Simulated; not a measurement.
The starting structures come from a database of crystals and need not be the phases stable at ambient conditions.

## Evanescent states of HgS (P3_221, not sure to be the ambient phase, 6 atoms a cell, 23.8 Å³ an atom) along the normal of (001)

Method: PBEsol (plane waves, PAW).

No gap correction and no spin-orbit coupling.

Energies count from the valence-band top; κ is the least over a 12×12 mesh across the current.

```
E (eV)  κ (1/Å)  where
------  -------  -----
0.04      0.130  off Γ
0.12      0.196  off Γ
0.20      0.196  off Γ
0.28      0.196  off Γ
0.36          ?  off Γ
0.44          ?  off Γ
0.52          ?  off Γ
0.60          ?  off Γ
0.68          ?  off Γ
0.76          ?  off Γ
0.84          ?  off Γ
0.92          ?  off Γ
1.00      0.149      Γ
1.08      0.115      Γ
1.16      0.067      Γ
```

Question: Complete the blanks.

Answer: 
- 0.36, κ (1/Å): 0.194
- 0.44, κ (1/Å): 0.193
- 0.52, κ (1/Å): 0.191
- 0.60, κ (1/Å): 0.188
- 0.68, κ (1/Å): 0.184
- 0.76, κ (1/Å): 0.180
- 0.84, κ (1/Å): 0.174
- 0.92, κ (1/Å): 0.168
